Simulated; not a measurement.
**HfSi2: pressure series**

Take HfSi₂ (space group Cmcm, No. 63; a = 3.6502 Å, b = 14.3511 Å, c = 3.6352 Å) as the base.

Cell and atoms are relaxed at each pressure.

The values are results of PBEsol (PAW; 420 eV plane waves; spin-orbit coupling left out), earlier PAW set, not measurements.

Notes on the quantities. enthalpy: H = E + PV relative to the base's energy.

| change | shortest interatomic distance | enthalpy |
|---|---|---|
| base | 2.412 Å | – |
| pressure −2 GPa | 2.418 Å | -0.20 eV/atom |
| pressure −1 GPa | 2.414 Å | -0.10 eV/atom |
| pressure 3 GPa | 2.403 Å | +0.29 eV/atom |
| pressure 7 GPa | 2.394 Å | +0.68 eV/atom |
| pressure 15 GPa | 2.378 Å | +1.42 eV/atom |
| pressure 30 GPa | 2.357 Å | +2.72 eV/atom |
| pressure 50 GPa | 2.338 Å | +4.35 eV/atom |
| pressure 75 GPa | 2.319 Å | +6.24 eV/atom |
| pressure 100 GPa | 2.302 Å | +8.01 eV/atom |

Load acts through the strain it causes; cell and atoms are relaxed under it. No phonon test of stability was made. No other phases were tried under pressure. The final runs are not spin-polarised.
